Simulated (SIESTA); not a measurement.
# SIESTA run on KCl (Fm-3m, 2 atoms in the cell): self-consistent single point

Computed with GGA PBE, numerical atomic orbitals DZP, PseudoDojo PBE standard norm-conserving potentials (rewritten from UPF to PSML) (SIESTA).

The input file:

```
# files in the folder: K.psml Cl.psml (PseudoDojo PBE standard)
SystemName  KCl
SystemLabel kcl

NumberOfAtoms                2
NumberOfSpecies              2
%block ChemicalSpeciesLabel
  1 19 K
  2 17 Cl
%endblock ChemicalSpeciesLabel
LatticeConstant              1.0 Bohr
%block LatticeVectors
     0.000000000    5.925359096    5.925359096
     5.925359096    0.000000000    5.925359096
     5.925359096    5.925359096    0.000000000
%endblock LatticeVectors
AtomicCoordinatesFormat      Fractional
%block AtomicCoordinatesAndAtomicSpecies
     0.000000000    0.000000000    0.000000000  1
     0.500000000    0.500000000    0.500000000  2
%endblock AtomicCoordinatesAndAtomicSpecies

XC.functional                GGA
XC.authors                   PBE
PAO.BasisSize                DZP
PAO.EnergyShift              0.005 Ry
MeshCutoff                   350 Ry
%block kgrid.MonkhorstPack
    7   0   0  0.0
    0   7   0  0.0
    0   0   7  0.0
%endblock kgrid.MonkhorstPack
OccupationFunction           FD
ElectronicTemperature        232.09 K

MaxSCFIterations             150
SCF.Mixer.Method             Pulay
SCF.Mixer.Weight             0.1
SCF.Mixer.History            6
SCF.DM.Tolerance             1.0E-04
Diag.ParallelOverK           true
WriteForces                  true
```

Log, with long lists cut:

```
reinit: Reading from file input.fdf

reinit: System Name: KCl
reinit: System Label: kcl

coor:   Atomic-coordinates input format  =     Fractional

siesta: Atomic coordinates (Bohr) and species
siesta:      0.00000   0.00000   0.00000  1        1
siesta:      5.92536   5.92536   5.92536  2        2

siesta: System type = bulk

initatomlists: Number of atoms, orbitals, and projectors:      2    22    36

siesta: ******************** Simulation parameters ****************************
redata: Spin configuration                          = none
redata: Time-Reversal Symmetry                      = T
redata: Number of Atomic Species                    =        2
redata: Mesh Cutoff                                 =   350.0000 Ry
redata: Net charge of the system                    =     0.0000 |e|
redata: Min. number of SCF Iter                     =        0
redata: Max. number of SCF Iter                     =      150
redata: SCF convergence failure will abort job
redata: SCF mix quantity                            = Hamiltonian
redata: Mix DM or H after convergence               =   F
redata: Recompute H after scf cycle                 =   F
redata: Mix DM in first SCF step                    =   T
redata: No kicks to SCF
redata: DM Mixing Weight for Kicks                  =     0.5000
redata: Require Harris convergence for SCF          =   F
redata: Harris energy tolerance for SCF             =     0.000100 eV
redata: Require DM convergence for SCF              =   T
redata: DM tolerance for SCF                        =     0.000100
redata: Require EDM convergence for SCF             =   F
redata: EDM tolerance for SCF                       =     0.001000 eV
redata: Require H convergence for SCF               =   T
redata: Hamiltonian tolerance for SCF               =     0.001000 eV
redata: Require (free) Energy convergence for SCF   =   F
redata: (free) Energy tolerance for SCF             =     0.000100 eV
redata: Using DFT-D3 dispersion                     =   F
redata: Using Saved Data (generic)                  =   F
redata: Method of Calculation                       = Diagonalization
redata: Electronic Temperature                      =   232.0900 K
redata: Number of TDED substeps                     =        3
redata: Dynamics option                             = Single-point calculation
redata: Save all siesta data in one NC              =   F
redata: ***********************************************************************

%block SCF.Mixers
  Pulay
%endblock SCF.Mixers

%block SCF.Mixer.Pulay
  # Mixing method
  method pulay
  variant stable

  # Mixing options
  weight 0.1000
  weight.linear 0.1000
  history 6
%endblock SCF.Mixer.Pulay

DM_history_depth set to one: no extrapolation allowed by default for geometry relaxation
Size of DM history Fstack: 1
Total number of electrons:    16.000000
Total ionic charge:    16.000000

* ProcessorY, Blocksize:    1  23

* Orbital distribution balance (max,min):    22    22

 Kpoints in:          196 . Kpoints trimmed:          172

siesta: k-grid: Number of k-points = 172
siesta: k-points from Monkhorst-Pack grid
siesta: k-cutoff (effective) =    15.520 Ang
siesta: k-point supercell and displacements
siesta: k-grid:     7     0     0      0.000
siesta: k-grid:     0     7     0      0.000
siesta: k-grid:     0     0     7      0.000

diag: Algorithm                                     = D&C
diag: Parallel over k                               =   F
diag: Use parallel 2D distribution                  =   F
diag: Parallel block-size                           = 23
diag: Parallel distribution                         =     1 x     1
diag: Used triangular part                          = Lower
diag: Absolute tolerance                            =  0.100E-15
diag: Orthogonalization factor                      =  0.100E-05
diag: Memory factor                                 =  1.0000

superc: Internal auxiliary supercell:     7 x     7 x     7  =     343
superc: Number of atoms, orbitals, and projectors:    686   7546  12348

                        Single-point calculation

superc: Internal auxiliary supercell:     7 x     7 x     7  =     343
superc: Number of atoms, orbitals, and projectors:    686   7546  12348

outcell: Unit cell vectors (Ang):
        0.000000    3.135565    3.135565
        3.135565    0.000000    3.135565
        3.135565    3.135565    0.000000

outcell: Cell vector modules (Ang)   :    4.434359    4.434359    4.434359
outcell: Cell angles (23,13,12) (deg):     60.0000     60.0000     60.0000
outcell: Cell volume (Ang**3)        :     61.6563
new_DM -- step:     1
Initializing Density Matrix...

Attempting to read DM from file... Failed...
DM filled with atomic data:

InitMesh: MESH = 48 x 48 x 48 = 110592
InitMesh: Mesh cutoff (required, used) =   350.000   485.751 Ry

stepf: Fermi-Dirac step function

        iscf     Eharris(eV)        E_KS(eV)     FreeEng(eV)     dDmax    Ef(eV) dHmax(eV)
   scf:    1    -1267.591090    -1267.049070    -1267.049070  0.561975 -5.636699  2.563332
   scf:    2    -1267.203039    -1267.128114    -1267.128114  0.035158 -5.836972  2.048446
   scf:    3    -1267.345001    -1267.274662    -1267.274662  0.149113 -3.524225  0.338208
   scf:    4    -1267.260081    -1267.270759    -1267.270759  0.045142 -3.833907  0.487448
   scf:    5    -1267.281507    -1267.276859    -1267.276859  0.017445 -3.819564  0.180766
   scf:    6    -1267.278216    -1267.277797    -1267.277797  0.016557 -3.786790  0.017442
   scf:    7    -1267.277806    -1267.277804    -1267.277804  0.001652 -3.772422  0.003194
   scf:    8    -1267.277804    -1267.277804    -1267.277804  0.000390 -3.773972  0.001862
   scf:    9    -1267.277804    -1267.277804    -1267.277804  0.000171 -3.774380  0.000037
   scf:   10    -1267.277804    -1267.277804    -1267.277804  0.000004 -3.774383  0.000002

SCF Convergence by DM+H criterion
max |DM_out - DM_in|         :     0.0000039972
max |H_out - H_in|      (eV) :     0.0000020047
SCF cycle converged after 10 iterations

Using DM_out to compute the final energy and forces

siesta: E_KS(eV) =            -1267.2778

siesta: E_KS - E_eggbox =     -1267.2778

siesta: Atomic forces (eV/Ang):
     1   -0.000000   -0.000000   -0.000000
     2   -0.000000    0.000000    0.000000
   Tot   -0.000000   -0.000000    0.000000
   Max    0.000000
   Res    0.000000    sqrt( Sum f_i^2 / 3N )
   Max    0.000000    constrained

Stress tensor Voigt[x,y,z,yz,xz,xy] (kbar):      -17.83      -17.83      -17.83       -0.01       -0.01       -0.01
(Free)E + p*V (eV/cell)    -1266.5915
Target enthalpy (eV/cell)    -1267.2778

siesta: Program's energy decomposition (eV):
siesta: Ebs     =      -275.303000
siesta: Eions   =      2332.125603
siesta: Ena     =       746.662790
siesta: Ekin    =       432.789608
siesta: Enl     =       175.474301
siesta: Eso     =         0.000000
siesta: Edftu   =         0.000000
siesta: DEna    =         7.172102
siesta: DUscf   =         0.268322
siesta: DUext   =         0.000000
siesta: Ex      =      -276.336137
siesta: Ec      =       -21.183187
siesta: Exc     =      -297.519324
siesta: Eharris =     -1267.277804
siesta: Etot    =     -1267.277804
siesta: FreeEng =     -1267.277804

siesta: Stress tensor (static) (eV/Ang**3):
siesta:    -0.011131   -0.000003   -0.000003
siesta:    -0.000003   -0.011131   -0.000003
siesta:    -0.000003   -0.000003   -0.011131

siesta: Cell volume =         61.656294 Ang**3

siesta: Pressure (static):
siesta:                Solid            Molecule  Units
siesta:           0.00012123          0.00012123  Ry/Bohr**3
siesta:           0.01113118          0.01113118  eV/Ang**3
siesta:          17.83412194         17.83412194  kBar
```

The run converged in 10 iterations.

The starting cell has typed, rounded lattice constants, without a prior relaxation at this level. Its lattice was rescaled by up to half a per cent. Values carry the incompleteness of an atom-centred basis.
